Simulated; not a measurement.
A O vacancy (surface) in a 3x3 cell of the 1x1 (100) surface of rock-salt MgO (cut with top plane Mg + O)

Calculation: HSE06, at the PBE geometry and the start's symmetry (plane waves to 420 eV, PAW).

Model: 71-atom slab, 6.4 Å thick at the start (thin: gaps and levels are the slab's own), 2x2x1 mesh, Fermi-Dirac 0.01 eV, dipole correction, single point; on the structure that PBE left under its start's symmetry; spin-polarised from one start with parallel moments (other orders not tried), no spin-orbit, no U. The starting moment vanished. The program's check for a lower electronic state was not made.

```json
{
  "formation energy against ½ O2(g) at the same level": "6.22 eV",
  "gap_of_the_slab_on_its_k_mesh": "1.66 eV",
  "highest_filled_level_below_the_top_vacuum_level": "3.27 eV",
  "change_of_the_step_from_the_bottom_to_the_top_vacuum_level_against_the_clean_slab": "0.46 eV",
  "magnetic_moment_of_the_cell": "0.00 μB"
}
```
